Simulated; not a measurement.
# Short convergence ladders for BiOF (P4/nmm, 6 atoms in the cell)

```yaml
crystal:
  lattice:
    - [3.75468, 0.00000, 0.00000]
    - [0.00000, 3.75468, 0.00000]
    - [0.00000, 0.00000, 6.21254]
  atoms:
    - { symbol: Bi, position: [0.00000, 0.50000, 0.79044] }
    - { symbol: Bi, position: [0.50000, 0.00000, 0.20956] }
    - { symbol: O, position: [0.00000, 0.00000, 0.00000] }
    - { symbol: O, position: [0.50000, 0.50000, 0.00000] }
    - { symbol: F, position: [0.50000, 0.00000, 0.65019] }
    - { symbol: F, position: [0.00000, 0.50000, 0.34981] }
```

Base method: LDA (PW92), default PAW files made with PBE (plane waves).

Base settings: basis.ecutwfc = 420 eV; kpoints.mp_grid.grid = 7 7 4; hamiltonian.xc = lda; hamiltonian.pseudopotentials = {kind: paw} (the program's default PAW files); scf.occupations.method = fixed.

Core times come from one kind of shared machine, to one figure; runs under 30 s give none.

**Zone-centre phonons against the cutoff**

In this ladder: phonons.method = dfpt; phonons.dielectric = true; phonons.rigid_motions = translations.

The mesh stays at the base's, so the ladder's end is converged at best in this setting alone.

Frequencies are those of the unrelaxed cell, without the LO-TO term of polar crystals. Negative values stand for imaginary frequencies: from 295 eV on, the cell as run is unstable against an optical mode, which the two coarsest cutoffs miss.

Only quantities that move along the ladder and can be compared are tabulated.

ε∞ and Born charges come from denser meshes that the program picks itself.

| basis.ecutwfc | highest zone-centre frequency (cm⁻¹) | lowest optical frequency (cm⁻¹) | largest Born charge (mean of the diagonal) (e) | mean ε∞ | core time / last (rough) |
|---|---|---|---|---|---|
| 210 eV | 598.8 | 107.4 | 4.296 | 4.950 | 0.4 |
| 250 eV | 524.1 | 59.7 | 4.318 | 5.029 | 0.3 |
| 295 eV | 481.7 | -54.7 | 4.260 | 5.037 | 0.4 |
| 420 eV | 504.6 | -36.2 | 4.276 | 5.038 | 0.7 |
| 505 eV | 504.4 | -35.6 | 4.276 | 5.038 | 1 |

Coarsest basis.ecutwfc that holds the highest zone-centre frequency within 10 cm⁻¹ of the last step, with all finer ones: 420 eV; the step before is off by 23 cm⁻¹.

Coarsest basis.ecutwfc that holds the largest Born charge (mean of the diagonal) within 0.01 e of the last step, with all finer ones: 420 eV; the step before is off by 0.017 e.

Coarsest basis.ecutwfc that holds the lowest optical frequency within 2 cm⁻¹ of the last step, with all finer ones: 420 eV; the step before is off by 19 cm⁻¹.

**The dielectric constant against the mesh**

In this ladder: dielectric = true; dielectric.field_mesh = kpoints.

Only quantities that move along the ladder and can be compared are tabulated.

| kpoints.mp_grid.grid | mean ε∞ |
|---|---|
| 3 3 2 | 4.919 |
| 5 5 3 | 5.027 |
| 7 7 4 | 5.036 |
| 13 13 8 | 5.037 |

Coarsest kpoints.mp_grid.grid that holds the mean ε∞ within 0.02 of the last step, with all finer ones: 5 5 3; the step before is off by 0.12.

On the base run: the starting cell comes from a database of computed structures (which also holds hypothetical and non-ambient phases and stackings), without a prior relaxation at this level. Its lattice was rescaled by up to half a per cent. In the base run, with a pressure of about -6 GPa the cell is away from its equilibrium volume at this level.

Keys are those of the program.
